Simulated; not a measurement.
Structure of liquid or glassy (it is in mid-quench) Si20B10N30 (periodic cell): The frame is taken from the quench, at a set temperature of 2392 K (mean kinetic temperature of the ramp that ends there 2761 K), run with the CHGNet potential and a short-range wall. N atoms were pushed apart under 1.9 Å during the dynamics, to hinder bonds among them. The volume is set by the preparation, not predicted. It is a model cell: composition and starting density were chosen by hand, and all elements were melted together. Formal charges leave 20 electrons over. Levels lie close to the Fermi energy in this frame, and no moments were tried. The stretch lasted under a few ps.

```
BN3Si2
1.0
    9.10240     0.00000     0.00000
    0.00000     9.10240     0.00000
    0.00000     0.00000     9.10240
Si B N
20 10 30
Direct
  0.67988   0.65254   0.84828
  0.30752   0.96595   0.02578
  0.15840   0.39466   0.46756
  0.64574   0.45393   0.63641
  0.33299   0.80404   0.27794
  0.95489   0.91733   0.79164
  0.89810   0.61158   0.67084
  0.98814   0.92293   0.14750
  0.31551   0.52637   0.02861
  0.60349   0.94929   0.22359
  0.85603   0.27517   0.44558
  0.66046   0.68360   0.43347
  0.08909   0.34605   0.72752
  0.50106   0.39519   0.40561
  0.04934   0.57541   0.28433
  0.43048   0.78518   0.85903
  0.22480   0.06917   0.77691
  0.49105   0.30485   0.86024
  0.74187   0.49279   0.16313
  0.23888   0.29773   0.04600
  0.46267   0.72306   0.56553
  0.66165   0.06735   0.44338
  0.39462   0.15207   0.54220
  0.94524   0.23484   0.01098
  0.71593   0.16849   0.70054
  0.82273   0.74115   0.10995
  0.76863   0.21267   0.20787
  0.39521   0.95571   0.49035
  0.17659   0.56112   0.63414
  0.61750   0.01118   0.91341
  0.32925   0.29936   0.47153
  0.61560   0.29975   0.72968
  0.35817   0.80869   0.46969
  0.80602   0.30995   0.09033
  0.72977   0.16839   0.54029
  0.38977   0.46318   0.86303
  0.51731   0.78692   0.68754
  0.19661   0.87220   0.13835
  0.24712   0.83572   0.86739
  0.84758   0.75849   0.75628
  0.02802   0.26865   0.53150
  0.97060   0.74121   0.21294
  0.72807   0.62710   0.01083
  0.98043   0.09089   0.10262
  0.77850   0.89537   0.11077
  0.07183   0.29907   0.94073
  0.22969   0.06282   0.56895
  0.87944   0.46866   0.31270
  0.55085   0.79205   0.28974
  0.17183   0.57264   0.45590
  0.59965   0.49628   0.28305
  0.49190   0.56066   0.54159
  0.66153   0.11896   0.24989
  0.81019   0.50412   0.53831
  0.69754   0.04425   0.78769
  0.14359   0.51598   0.11528
  0.36851   0.17277   0.00207
  0.51438   0.92820   0.98412
  0.49910   0.06257   0.48117
  0.06127   0.54781   0.72655
```

These are PBE, scalar-relativistic without spin-orbit coupling (plane waves to 420 eV, PAW) values and carry that method's errors. Sampling: the zone centre alone; Fermi-Dirac width 0.1 eV; no spin polarisation. One k-point is coarse where levels lie close to the Fermi energy, as here: forces can move by some tenths of an eV/Å on a denser mesh.

What static pressure (without the ions' kinetic part) does the frame have on this sampling and cutoff?

-1.74 GPa

Give the forces on the atoms.


```csv
atom,Fx,Fy,Fz
Si1,-1.91,0.39,-6.07
Si2,1.59,1.66,-3.18
Si3,2.48,-6.09,1.06
Si4,-0.36,3.79,-1.27
Si5,1.36,-0.74,-0.77
Si6,-1.23,-0.18,0.29
Si7,-0.69,-2.64,-1.39
Si8,-0.77,-2.27,0.32
Si9,0.76,2.61,0.88
Si10,3.14,-1.51,-4.31
Si11,1.09,2.02,-2.81
Si12,0.03,-0.87,-2.44
Si13,0.96,-1.01,0.88
Si14,-0.92,1.35,1.98
Si15,-1.35,-0.42,-1.75
Si16,0.64,-0.58,-1.44
Si17,-0.79,-0.62,-3.95
Si18,-2.79,-0.48,2.40
Si19,1.67,-2.37,-0.41
Si20,-2.76,-0.43,0.46
B21,-2.64,-2.26,-0.98
B22,-2.23,1.78,-0.81
B23,-7.29,4.06,-0.79
B24,-0.16,-0.79,4.28
B25,-3.05,0.31,-0.54
B26,-0.48,1.28,0.03
B27,2.30,0.65,0.99
B28,-3.99,-0.38,2.11
B29,1.30,-1.38,-3.61
B30,1.70,0.21,-2.29
N31,3.87,0.07,-1.19
N32,2.07,-1.49,0.45
N33,-0.70,-0.78,0.88
N34,0.16,-0.19,-1.48
N35,2.56,-1.15,-0.41
N36,-0.15,-0.81,0.40
N37,0.21,1.76,3.35
N38,0.89,0.31,4.08
N39,1.44,2.28,0.42
N40,-0.77,2.38,1.39
N41,-0.62,1.64,0.93
N42,-2.57,-0.60,-0.99
N43,4.29,-1.15,9.01
N44,0.25,4.99,-1.95
N45,0.82,-1.69,0.54
N46,-0.81,-0.01,-2.10
N47,5.39,-0.82,2.00
N48,2.58,2.51,-1.96
N49,-1.24,-0.90,-0.30
N50,-1.43,2.91,-0.30
N51,-0.66,0.12,-0.73
N52,1.26,-0.24,-0.43
N53,-1.55,-0.50,3.06
N54,-0.78,-0.17,2.73
N55,0.38,-0.33,2.74
N56,0.74,0.14,1.07
N57,-0.36,-1.46,-0.05
N58,-2.14,-0.79,0.92
N59,3.15,-1.37,-0.68
N60,-1.86,0.27,1.73
```
(forces in eV/Å)
